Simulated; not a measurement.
Structure of amorphous Si₂₄O₅₁W (periodic cell):

```yaml
crystal:
  lattice:
    - [10.30608, -0.04819, -0.13913]
    - [-0.04819, 10.54992, 0.24029]
    - [-0.13913, 0.24029, 9.96905]
  atoms:
    - { symbol: Si, position: [0.89780, 0.76404, 0.73400] }
    - { symbol: Si, position: [0.14372, 0.37774, 0.74050] }
    - { symbol: Si, position: [0.79916, 0.51841, 0.57894] }
    - { symbol: Si, position: [0.26110, 0.96627, 0.95030] }
    - { symbol: Si, position: [0.76235, 0.13005, 0.43451] }
    - { symbol: Si, position: [0.60279, 0.27370, 0.22169] }
    - { symbol: Si, position: [0.49872, 0.03357, 0.81660] }
    - { symbol: Si, position: [0.40622, 0.30390, 0.85371] }
    - { symbol: Si, position: [0.06119, 0.50226, 0.47067] }
    - { symbol: Si, position: [0.74565, 0.01702, 0.70260] }
    - { symbol: Si, position: [0.21122, 0.67897, 0.04543] }
    - { symbol: Si, position: [0.19659, 0.95548, 0.35532] }
    - { symbol: Si, position: [0.54884, 0.63263, 0.44306] }
    - { symbol: Si, position: [0.45359, 0.58753, 0.90521] }
    - { symbol: Si, position: [0.08151, 0.30887, 0.25221] }
    - { symbol: Si, position: [0.31461, 0.17638, 0.14989] }
    - { symbol: Si, position: [0.64504, 0.58001, 0.15935] }
    - { symbol: Si, position: [0.17722, 0.88441, 0.66080] }
    - { symbol: Si, position: [0.89992, 0.63963, 0.00766] }
    - { symbol: Si, position: [0.27342, 0.66972, 0.34399] }
    - { symbol: Si, position: [0.45570, 0.78938, 0.66393] }
    - { symbol: Si, position: [0.93679, 0.03798, 0.23227] }
    - { symbol: Si, position: [0.90344, 0.24894, 0.65343] }
    - { symbol: Si, position: [0.98602, 0.39893, 0.98672] }
    - { symbol: O, position: [0.54558, 0.61960, 0.03535] }
    - { symbol: O, position: [0.99446, 0.18051, 0.25579] }
    - { symbol: O, position: [0.66384, 0.02409, 0.84965] }
    - { symbol: O, position: [0.49437, 0.93812, 0.69313] }
    - { symbol: O, position: [0.05239, 0.25730, 0.70137] }
    - { symbol: O, position: [0.04540, 0.79859, 0.69013] }
    - { symbol: O, position: [0.22430, 0.07912, 0.04418] }
    - { symbol: O, position: [0.27673, 0.63135, 0.18834] }
    - { symbol: O, position: [0.27993, 0.82311, 0.34912] }
    - { symbol: O, position: [0.60818, 0.65453, 0.29364] }
    - { symbol: O, position: [0.62960, 0.42494, 0.18597] }
    - { symbol: O, position: [0.85012, 0.12749, 0.75670] }
    - { symbol: O, position: [0.11102, 0.41520, 0.89293] }
    - { symbol: O, position: [0.47457, 0.18171, 0.77975] }
    - { symbol: O, position: [0.47897, 0.44403, 0.85881] }
    - { symbol: O, position: [0.87553, 0.02753, 0.07924] }
    - { symbol: O, position: [0.29906, 0.61136, 0.93408] }
    - { symbol: O, position: [0.42277, 0.97057, 0.94191] }
    - { symbol: O, position: [0.49882, 0.68963, 0.78571] }
    - { symbol: O, position: [0.79212, 0.63514, 0.12508] }
    - { symbol: O, position: [0.39477, 0.59297, 0.42252] }
    - { symbol: O, position: [0.80633, 0.88260, 0.68092] }
    - { symbol: O, position: [0.29767, 0.78448, 0.64865] }
    - { symbol: O, position: [0.05163, 0.93801, 0.27922] }
    - { symbol: O, position: [0.09329, 0.37176, 0.39827] }
    - { symbol: O, position: [0.87690, 0.75513, 0.89566] }
    - { symbol: O, position: [0.67955, 0.06931, 0.56268] }
    - { symbol: O, position: [0.87895, 0.50341, 0.93587] }
    - { symbol: O, position: [0.64780, 0.53179, 0.52543] }
    - { symbol: O, position: [0.37359, 0.25551, 0.00190] }
    - { symbol: O, position: [0.22177, 0.29344, 0.19129] }
    - { symbol: O, position: [0.89076, 0.19315, 0.50653] }
    - { symbol: O, position: [0.53928, 0.75958, 0.53193] }
    - { symbol: O, position: [0.83840, 0.63652, 0.67178] }
    - { symbol: O, position: [0.90347, 0.52387, 0.45781] }
    - { symbol: O, position: [0.16643, 0.96860, 0.51910] }
    - { symbol: O, position: [0.29126, 0.33381, 0.73982] }
    - { symbol: O, position: [0.68754, 0.28141, 0.88475] }
    - { symbol: O, position: [0.67532, 0.24357, 0.36724] }
    - { symbol: O, position: [0.13503, 0.62418, 0.40494] }
    - { symbol: O, position: [0.81311, 0.02341, 0.33675] }
    - { symbol: O, position: [0.20446, 0.97283, 0.79209] }
    - { symbol: O, position: [0.92978, 0.25372, 0.96939] }
    - { symbol: O, position: [0.69215, 0.18764, 0.12140] }
    - { symbol: O, position: [0.46223, 0.20941, 0.22459] }
    - { symbol: O, position: [0.82112, 0.37975, 0.66137] }
    - { symbol: O, position: [0.00596, 0.40992, 0.14728] }
    - { symbol: O, position: [0.22021, 0.83121, 0.01979] }
    - { symbol: O, position: [0.05503, 0.64733, 0.04906] }
    - { symbol: O, position: [0.10926, 0.49124, 0.62921] }
    - { symbol: O, position: [0.28011, 0.07005, 0.28872] }
    - { symbol: W, position: [0.77722, 0.16253, 0.96532] }
```

Methods: PBE, scalar-relativistic without spin-orbit coupling; r2SCAN, scalar-relativistic without spin-orbit coupling; HSE06, scalar-relativistic without spin-orbit coupling. Neutral PBE cell, which sets geometry, pressure and energy: sampling: a 2×2×2 Γ-centred mesh; Fermi-Dirac width 0.02 eV; no spin polarisation. Exact exchange is cut at the faces of this 10 Å cell, which leaves hybrid gaps a finite-size error.

A CHGNet melt-quench gave the starting glass, which DFT then relaxed. O atoms were pushed apart under 1.9 Å during the dynamics, to hinder bonds among them. The hot cell started wider than the set density and was brought back towards it in steps. It is the lowest in DFT energy of 2 quenches. It is a model cell: composition and starting density were chosen by hand, and all elements were melted together. No dispersion term was used. Its density started from a set value of 2.43 and ended at 2.57 g/cm³. The quench (nominally 400 K/ps over its main leg) was far faster than any real one, so the model tends to hold more defects than a real film. One small periodic cell is one sample of the glass; other quenches scatter about these values. Volume and shape were free in the relaxation.

Problem. Give the pressure, the energy against reference phases and the spacing of the highest filled and lowest empty levels.

Solution. 
The pressure on a 2×2×2 Γ-centred mesh comes out as -0.01 GPa. The largest force and stress component on that mesh (the relaxation ran on the zone centre alone) is 0.02 eV/Å and 0.0 GPa. The energy relative to alpha cristobalite + WO3 (P4/nmm) (lowest mix at this level among the phases computed, not always the ambient ones) is 0.123 eV/atom. The gap between localised states on a 2×2×2 Γ-centred mesh (PBE) is 2.33 eV. The gap between localised states at the zone centre (PBE) is 2.33 eV and the gap between localised states at the zone centre (r2SCAN) is 2.63 eV. The gap between localised states at the zone centre (HSE06) comes out as 3.84 eV and the distance between the nearest levels spread over more than a fifth of the atoms or a third of the atoms of their main element (six at least) (PBE, zone centre) is 5.35 eV.

Problem. At PBE and the zone centre, how localised are the states just below and above the Fermi level (participation number: the atoms over which a state spreads)?

Solution. The highest filled state is spread over 5.0 atoms' worth, largest on O54, with weights by element (charge in smoothed Voronoi cells) O 0.95, Si 0.05, W 0.00. The lowest empty state is spread over 2.8 atoms' worth, largest on W76, with weights by element (charge in smoothed Voronoi cells) W 0.56, O 0.41, Si 0.03.

At PBE the levels at both edges of the gap are localised (band-tail or defect states), and the nearest spread-out levels lie 5.3 eV apart at the zone centre.

Cut-offs for bonds: Si-Si 2.60 Å, Si-O 1.94 Å, Si-W 2.74 Å, O-O 1.58 Å, O-W 2.51 Å, W-W 3.04 Å. Two cations that share two anions don't count as bonded, nor two that share one unless they lie closer than Si-Si 2.38 Å, Si-W 2.66 Å, W-W 2.95 Å.

Added carriers, by PBE, scalar-relativistic without spin-orbit coupling on the zone centre alone. Charged cells keep the cell fixed and stand in a uniform background, with no image correction, at a width of 0.01 eV; where the count is odd the moment is locked at 1 μB, unless the neutral cell bore moments. Each starts from the undistorted neutral geometry alone. PBE's self-interaction favours spread-out carriers, so it can miss traps that a hybrid finds.

Problem. What happens at PBE when the cell takes an extra electron and the atoms relax?

Solution. Relaxation lowers the charged cell by 0.89 eV. The largest moves are O28 0.34 Å, O27 0.32 Å, W76 0.25 Å, O67 0.23 Å. The level that holds the added charge spreads over 2.6 atoms' worth, most on W76 (weight 0.60): a localised (trapped) carrier, which neighbours of that atom can share. Bonds broken: O27-W76. Made neutral again at that geometry, the cell lies +1.18 eV from the neutral start (a closed shell was imposed there, with levels 0.39 eV apart, so this is an upper bound).

Problem. What happens at PBE when the cell takes a hole and the atoms relax?

Solution. Relaxation lowers the charged cell by 0.37 eV. The largest moves are O54 0.21 Å, O69 0.16 Å, O39 0.15 Å, O75 0.10 Å. The level that was emptied spreads over 4.2 atoms' worth, most on O54 (weight 0.37): a localised (trapped) carrier, which neighbours of that atom can share. No bond crosses its cut-off with a change of over 0.15 Å (metal-metal contacts aside). Made neutral again at that geometry, the cell lies +0.69 eV from the neutral start.

A PBE run started with 1 μB on atoms that lack a bond or may hold spare charge lost its moments; other starts weren't tried.
